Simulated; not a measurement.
```xyz
32
Lattice="7.6220 0.0000 0.0000 -3.8110 6.6008 0.0000 0.0000 0.0000 12.4769" Properties=species:S:1:pos:R:3 pbc="T T T"
Zn    -0.0083     2.1955     0.0111
Zn     0.0140     2.2084     6.2015
Zn    -1.9055     5.5007     0.2886
Zn    -1.9055     5.5007     6.2691
Zn     3.8193     2.1955     0.0111
Zn     3.7970     2.2084     6.2015
Zn     1.9055     5.5102     0.0111
Zn     1.9055     5.4845     6.2015
Zn     1.9055     0.8977     3.0266
Zn     1.9055     1.0903     9.4080
Zn    -0.1753     4.5017     3.0266
Zn    -0.0086     4.4055     9.4080
Zn     5.7165     1.1001     3.1057
Zn     5.7165     1.1001     9.3229
Zn     3.9863     4.5017     3.0266
Zn     3.8195     4.4055     9.4080
S      0.0042     2.2027     2.3464
S      0.0180     2.2106     8.5696
O     -1.9055     5.5007     2.3527
S     -1.9055     5.5007     8.6016
S      3.8068     2.2027     2.3464
S      3.7930     2.2106     8.5696
S      1.9055     5.4959     2.3464
S      1.9055     5.4800     8.5696
S      1.9055     1.0674     5.3936
S      1.9055     1.0588    11.7729
S     -0.0283     4.4169     5.3936
S     -0.0358     4.4212    11.7729
S      5.7165     1.1001     5.4577
S      5.7165     1.1001    11.6660
S      3.8393     4.4169     5.3936
S      3.8468     4.4212    11.7729
```

The mixing enthalpy is taken against the end members in the wurtzite type (which need not be the stable form of ZnS), relaxed in the same cell and mesh.

Method: PBE (plane waves to 420 eV, PAW). Scalar-relativistic, without spin–orbit coupling; PBE gaps are too small against experiment. Its k-point mesh 4×4×2, Fermi–Dirac width 0.01 eV.

Problem. Give the composition and order of this alloy cell, and its volume, bond lengths, mixing enthalpy and gap.

Solution. A 32-atom cell of Zn(O,S) started in the wurtzite structure, site fractions O 0.062, S 0.938, short-range order -0.07 in the first shell of the mixed sites (0 is random, a negative value favours unlike neighbours), space group P3m1 at the end, an ordered arrangement that its symmetry holds.
- volume per atom = 19.62 Å³
- S–Zn bonds = 2.354 Å on average, from 2.332 to 2.404 (60)
- O–Zn bonds = 2.097 Å on average, from 2.064 to 2.108 (4)
- mixing enthalpy per site of the mixed sublattice = 43 meV
- departure of the mean lattice parameter from Vegard's line = under 0.15 %, inside the noise of the relaxations
- PBE gap over the mesh and listed points off it = 1.48 eV
